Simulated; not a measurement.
The parent structure is C in the diamond structure (space group Fd-3m, No. 227; a = 3.560 Å). Axes: x, y, z lie along the cube axes.

All numbers come from r2SCAN, PAW, 500 eV (scalar-relativistic without spin-orbit coupling), earlier PAW set.

Free-standing slabs (2 atom(s) a layer) normal to [110] with 15 Å of vacuum; in-plane cell held at bulk.

One change was made to it. Results:

The shortest interatomic distance shrinks by 0.283 Å to 1.259 Å.

**Question.** What was done to the base?
A. 1 layer
B. 2 layers
C. 7 layers
D. 6 layers
E. 4 layers

**Answer.** A, 1 layer. The single layer relaxes into straight chains of evenly spaced carbon atoms, with short bonds along each chain. For comparison, the shortest interatomic distance in the other runs: 2 layers gives 1.305 Å; 6 layers gives 1.429 Å; 4 layers gives 1.426 Å; 7 layers gives 1.429 Å.

Stability against distortions was not tested.
